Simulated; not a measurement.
Base system: TlI in the CsCl type structure (space group Pm-3m, No. 221; a model cell).

```
CELL_PARAMETERS angstrom
      4.28610     0.00000     0.00000
      0.00000     4.28610     0.00000
      0.00000     0.00000     4.28610
ATOMIC_POSITIONS crystal
  Tl 0.00000 0.00000 0.00000
  I  0.50000 0.50000 0.50000
```

Level of theory: PBE (PAW; 420 eV plane waves; scalar-relativistic without spin-orbit coupling).

Base values:

```
Item                  Result
-------------------  -------
Smallest direct gap  2.10 eV
```

Perturbation: F takes the place of I on all its sites, then cell and atoms are relaxed.

Tabulated Pauling electronegativity and covalent radius: I 2.66, 1.39 Å; F 3.98, 0.57 Å.

Problem. What happens to the electron mass and smallest direct gap?

Solution. The electron mass is 0.13 mₑ along k, 0.44 mₑ across (at X); the smallest direct gap shrinks by 0.21 eV to 1.89 eV.

Spin-orbit coupling, missing from the scalar runs, can matter with I and Tl. Masses are band curvatures over ±0.01 Å⁻¹ around the edge. Along k means along the line from Γ to the band edge. Stability against distortions was not tested. As relaxed here, TlF is a hypothetical phase, not in the database extracts checked.
